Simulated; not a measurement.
A structure of rutile IrO2 (0 0 1) on rock-salt PbTe (0 0 1) (film strained to the substrate, started from cuts of the bulks and a machine-learned relaxation; slabs Pb4Te4 and Ir6O12, which can lie off the formulas) off equilibrium:

```
CELL_PARAMETERS angstrom
      4.64655     0.00000     0.02848
      0.00000     4.64655    -0.03377
     -0.63099    -0.17039    22.58272
ATOMIC_POSITIONS crystal
  Pb 0.04163 0.99868 0.20414
  Pb 0.69652 0.50395 0.02743
  Pb 0.18069 0.10510 0.51558
  Pb 0.55734 0.50236 0.33642
  Te 0.55871 0.50333 0.19788
  Te 0.16800 0.98857 0.05299
  Te 0.64692 0.61993 0.48910
  Te 0.06985 0.02066 0.34251
  Ir 0.25541 0.06037 0.66689
  Ir 0.74870 0.55352 0.60110
  O  0.55567 0.75447 0.67047
  O  0.04530 0.85598 0.60053
  O  0.45341 0.24972 0.60025
  O  0.95388 0.36902 0.67069
  Ir 0.26749 0.07329 0.80659
  Ir 0.76098 0.56800 0.73804
  O  0.57072 0.76263 0.80734
  O  0.06447 0.87855 0.73715
  O  0.45723 0.25701 0.73717
  O  0.96449 0.38429 0.80757
  Ir 0.27801 0.08326 0.94341
  Ir 0.77476 0.57966 0.87769
  O  0.57618 0.78229 0.94386
  O  0.07345 0.88616 0.87395
  O  0.47391 0.27061 0.87407
  O  0.98415 0.38859 0.94421
```

The numbers are results of PBE (plane waves to 420 eV, PAW), not measurements. Scalar-relativistic, without spin–orbit coupling; the runs are not spin-polarised. Its k-point mesh 7×7×1, Fermi–Dirac width 0.05 eV.

Problem. What forces act on the atoms (eV/Å, in the order given), and what is the pressure?

Solution. 
```
atom      Fx      Fy      Fz
----  ------  ------  ------
Pb1    0.018   0.012   0.185
Pb2   -0.042  -0.038   0.069
Pb3   -0.106   0.047  -0.200
Pb4    0.011   0.018  -0.187
Te5   -0.013   0.007  -0.021
Te6   -0.105  -0.327   0.080
Te7   -0.023   0.241  -0.041
Te8    0.026  -0.026   0.019
Ir9    0.051  -0.119   0.048
Ir10  -0.093  -0.001  -0.757
O11   -0.057   0.053  -0.240
O12    0.199   0.095   0.137
O13   -0.179  -0.135   0.175
O14    0.125  -0.125   0.037
Ir15   0.082   0.038  -1.110
Ir16   0.094  -0.070   1.160
O17   -0.159   0.240  -0.172
O18   -0.181  -0.264   0.174
O19    0.127   0.185   0.165
O20    0.099  -0.177  -0.176
Ir21   0.058   0.225   0.878
Ir22   0.106   0.144  -0.135
O23    0.160  -0.096  -0.100
O24   -0.106  -0.136   0.170
O25    0.076   0.122  -0.044
O26   -0.165   0.087  -0.113
```

Pressure: -1.45 GPa.
